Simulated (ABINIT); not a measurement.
# Input and output of a self-consistent single point for Al (Fm-3m, 1 atom in the cell) (ABINIT)

Method: PBE, norm-conserving pseudopotentials (PseudoDojo nc-sr-05 PBE standard) (plane waves; ABINIT).

The input file:

```
# Al, PseudoDojo nc-sr-05 PBE standard
pp_dirpath "./"
pseudos "Al.upf"
acell 2.8499571120 2.8499571120 2.8499571120 Angstrom
rprim
        -0.0000000000    0.7071067812    0.7071067812
         0.7071067812   -0.0000000000    0.7071067812
         0.7071067812    0.7071067812   -0.0000000000
natom 1
ntypat 1
znucl 13
typat 1
xcart    0.0000000000    0.0000000000    0.0000000000
ecut 40 Ry
ixc 11
occopt 3
tsmear 0.00367493
nband 7
kptopt 1
ngkpt 10 10 10
nshiftk 1
shiftk 0 0 0
nstep 100
tolvrs 1.0e-12
prtwf 0
prtden 0
enunit 2
```

Output (repeated stretches shortened):

```
 Symmetries : space group Fm -3 m (#225); Bravais cF (face-center cubic)

 -outvars: echo values of preprocessed input variables --------
            acell      5.3856384321E+00  5.3856384321E+00  5.3856384321E+00 Bohr
             ecut      2.00000000E+01 Hartree
           enunit           2
              ixc          11
         kptrlatt       10    0    0      0   10    0      0    0   10
          kptrlen      5.38563843E+01
            natom           1
            nband           7
            ngfft          24      24      24
             nkpt          47
            nstep         100
             nsym          48
           ntypat           1
           occopt           3
            rprim     -0.0000000000E+00  7.0710678120E-01  7.0710678120E-01
                       7.0710678120E-01 -0.0000000000E+00  7.0710678120E-01
                       7.0710678120E-01  7.0710678120E-01 -0.0000000000E+00
          spgroup         225
           tolvrs      1.00000000E-12
           tsmear      3.67493000E-03 Hartree
            typat      1
            znucl       13.00000

== DATASET  1 ==================================================================

 Exchange-correlation functional for the present dataset will be:
  GGA: Perdew-Burke-Ernzerhof functional - ixc=11
 Citation for XC functional:
  J.P.Perdew, K.Burke, M.Ernzerhof, PRL 77, 3865 (1996)

 Real(R)+Recip(G) space primitive vectors, cartesian coordinates (Bohr,Bohr^-1):
 R(1)=  0.0000000  3.8082215  3.8082215  G(1)= -0.1312949  0.1312949  0.1312949
 R(2)=  3.8082215  0.0000000  3.8082215  G(2)=  0.1312949 -0.1312949  0.1312949
 R(3)=  3.8082215  3.8082215  0.0000000  G(3)=  0.1312949  0.1312949 -0.1312949
 Unit cell volume ucvol=  1.1045785E+02 bohr^3
 Angles (23,13,12)=  6.00000000E+01  6.00000000E+01  6.00000000E+01 degrees

 getcut: wavevector=  0.0000  0.0000  0.0000  ngfft=  24  24  24
         ecut(hartree)=     20.000   => boxcut(ratio)=   2.21357

12 -101130 2 -1 1876                          pspcod,pspxc,lmax,lloc,mmax
     nproj     2     2     2

   1.22442170E+01                                ecore*ucvol(ha*bohr**3)

_setup2: Arith. and geom. avg. npw (full set) are     472.145     472.113

--- !BeginCycle
solver: {iscf: 7, nstep: 100, nline: 4, wfoptalg: 0, }
tolerances: {tolvrs: 1.00E-12, }
...

     iter   Etot(hartree)      deltaE(h)  residm     vres2
 ETOT  1  -2.3159499941635    -2.316E+00 6.517E-02 1.029E+00
 ETOT  2  -2.3173012816466    -1.351E-03 2.694E-03 4.043E-02
 ETOT  3  -2.3173057330825    -4.451E-06 8.844E-04 4.017E-04
 ETOT  4  -2.3173058002365    -6.715E-08 3.990E-04 1.008E-06
 ETOT  5  -2.3173058003572    -1.207E-10 9.895E-05 9.660E-09
 ETOT  6  -2.3173058003588    -1.601E-12 6.974E-05 3.294E-11
 ETOT  7  -2.3173058003588     3.109E-15 2.537E-05 1.226E-13

 At SCF step    7       vres2   =  1.23E-13 < tolvrs=  1.00E-12 =>converged.

 Cartesian components of stress tensor (hartree/bohr^3)
  sigma(1 1)= -1.25054012E-05  sigma(3 2)=  0.00000000E+00
  sigma(2 2)= -1.25054012E-05  sigma(3 1)=  0.00000000E+00
  sigma(3 3)= -1.25054012E-05  sigma(2 1)=  0.00000000E+00

 ----iterations are completed or convergence reached----

 reduced coordinates (array xred) for    1 atoms
       0.000000000000      0.000000000000      0.000000000000
 cartesian forces (eV/Angstrom) at end:
    1     -0.00000000000000    -0.00000000000000    -0.00000000000000
 frms,max,avg= 0.0000000E+00 0.0000000E+00   0.000E+00  0.000E+00  0.000E+00 e/A
 length scales=  5.385638432150  5.385638432150  5.385638432150 bohr
              =  2.849957112000  2.849957112000  2.849957112000 angstroms
 Fermi (or HOMO) energy (hartree) =   0.26165   Average Vxc (hartree)=  -0.36509
 Eigenvalues (hartree) for nkpt=  47  k points:
 kpt#   1, nband=  7, wtk=  0.00100, kpt=  0.0000  0.0000  0.0000 (reduced coord)
  -0.15387    0.72265    0.72265    0.72265    0.77924    0.77924    0.77924
      occupation numbers for kpt#   1
   2.00000    0.00000    0.00000    0.00000    0.00000    0.00000    0.00000
 prteigrs : prtvol=0 or 1, do not print more k-points.

 Fermi (or HOMO) energy (eV) =   7.11990   Average Vxc (eV)=  -9.93469
 Eigenvalues (   eV  ) for nkpt=  47  k points:
 kpt#   1, nband=  7, wtk=  0.00100, kpt=  0.0000  0.0000  0.0000 (reduced coord)
  -4.18704   19.66423   19.66423   19.66423   21.20414   21.20414   21.20414
 prteigrs : prtvol=0 or 1, do not print more k-points.

--- !EnergyTerms
comment             : Components of total free energy in Hartree
kinetic             :  8.59502397865534E-01
hartree             :  3.59454931217948E-03
xc                  : -1.08527115362056E+00
Ewald energy        : -2.70886023428206E+00
psp_core            :  1.10849677745985E-01
local_psp           :  1.27054229593956E-01
non_local_psp       :  3.76567775342552E-01
internal            : -2.31656275804242E+00
'-kT*entropy'       : -7.43042316379580E-04
total_energy        : -2.31730580035880E+00
total_energy_eV     : -6.30570976545678E+01
band_energy         :  2.82964971328257E-01
...

-Cartesian components of stress tensor (GPa)         [Pressure=  3.6792E-01 GPa]
- sigma(1 1)= -3.67921543E-01  sigma(3 2)=  0.00000000E+00
- sigma(2 2)= -3.67921543E-01  sigma(3 1)=  0.00000000E+00
- sigma(3 3)= -3.67921543E-01  sigma(2 1)=  0.00000000E+00

 Calculation completed.
```

The run converged in 7 iterations.

The starting cell comes from a database of computed structures (which also holds hypothetical and non-ambient phases and stackings), without a prior relaxation at this level. Its lattice was rescaled by a random factor within 2.5 % of one.
